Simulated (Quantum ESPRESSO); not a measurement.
Input and output of a self-consistent single point for a sheet of CdI₂ (3 atoms in the cell) (Quantum ESPRESSO).

Level of theory: PBEsol, GBRV 1.5 ultrasoft (PBESOL) pseudopotentials (plane waves; Quantum ESPRESSO).

```xyz
3
Lattice="4.2400 0.0000 0.0000 -2.1200 3.6719 0.0000 0.0000 0.0000 17.4474" Properties=species:S:1:pos:R:3 pbc="T T T"
Cd     0.0240    -0.0394     8.7683
I     -0.0015     2.4497    10.3331
I      2.0975     1.2616     7.0697
```

Reference input (self-consistent single point, DFT, PBE, plane waves, GBRV 1.5 ultrasoft (PBE) pseudopotentials): ecutwfc = 40 Ry; ecutrho = 200 Ry; occupations = smearing; smearing = fermi-dirac; degauss = 0.0073499 Ry; potentials = {Cd: cd_pbe_v1.uspp.F.UPF, I: i_pbe_v1.uspp.F.UPF}; K_POINTS = automatic 6 6 1 0 0 0; conv_thr = 1e-11 Ry; mixing_beta = 0.5. This run's input differs from it in these lines:

```diff
@@ -24,4 +24,4 @@
 ATOMIC_SPECIES
-Cd   112.4140  cd_pbe_v1.uspp.F.UPF
-I    126.9045  i_pbe_v1.uspp.F.UPF
+Cd   112.4140  cd_pbesol_v1.uspp.F.UPF
+I    126.9045  i_pbesol_v1.uspp.F.UPF
 CELL_PARAMETERS {angstrom}
```

Output (repeated stretches shortened):

```
     Self-consistent Calculation

     iteration #  1     ecut=    40.00 Ry     beta= 0.50

---- Real-time Memory Report at c_bands before calling an iterative solver
           321 MiB given to the printing process from OS
            95 MiB allocation reported by mallinfo(arena+hblkhd)
------------------

     Threshold (ethr) on eigenvalues was too large:
     Diagonalizing with lowered threshold

---- Real-time Memory Report at c_bands before calling an iterative solver
           372 MiB given to the printing process from OS
           116 MiB allocation reported by mallinfo(arena+hblkhd)
------------------

   [... lines left out ...]
           402 MiB given to the printing process from OS
           144 MiB allocation reported by mallinfo(arena+hblkhd)
------------------

     negative rho (up, down):  2.153E-02 0.000E+00

     total energy              =    -244.85870606 Ry
     estimated scf accuracy    <          2.3E-11 Ry

     iteration # 14     ecut=    40.00 Ry     beta= 0.50

---- Real-time Memory Report at c_bands before calling an iterative solver
           403 MiB given to the printing process from OS
           144 MiB allocation reported by mallinfo(arena+hblkhd)
------------------

     negative rho (up, down):  2.153E-02 0.000E+00
     End of self-consistent calculation

     the Fermi energy is    -0.9393 ev

!    total energy              =    -244.85870606 Ry
     estimated scf accuracy    <          2.1E-12 Ry
     smearing contrib. (-TS)   =      -0.00000021 Ry
     internal energy E=F+TS    =    -244.85870585 Ry

     convergence has been achieved in  14 iterations

     negative rho (up, down):  2.153E-02 0.000E+00

     Forces acting on atoms (cartesian axes, Ry/au):

     atom    1 type  1   force =    -0.00336365    0.00621547   -0.01560688
     atom    2 type  2   force =     0.00185669   -0.00255326    0.02245243
     atom    3 type  2   force =     0.00150696   -0.00366220   -0.00684555

     Total force =     0.029498     Total SCF correction =     0.000011

     negative rho (up, down):  2.153E-02 0.000E+00
          total   stress  (Ry/bohr**3)                   (kbar)     P=        4.68
   0.00002657  -0.00000163   0.00000032            3.91       -0.24        0.05
  -0.00000163   0.00002315   0.00000234           -0.24        3.41        0.34
   0.00000032   0.00000234   0.00004563            0.05        0.34        6.71

   JOB DONE.
```

The run converged in 14 iterations. Against the reference run the largest force goes from 0.922 to 0.583 eV/Å and the gap on the mesh goes from 2.580 to 2.515 eV.

The starting cell was generated: these elements placed on a structure prototype, without a prior relaxation; it need not be a known phase or ordering of this composition. Its atoms were displaced at random. Spin-orbit coupling is off.

Cost on one core of a shared machine: roughly 2 min.
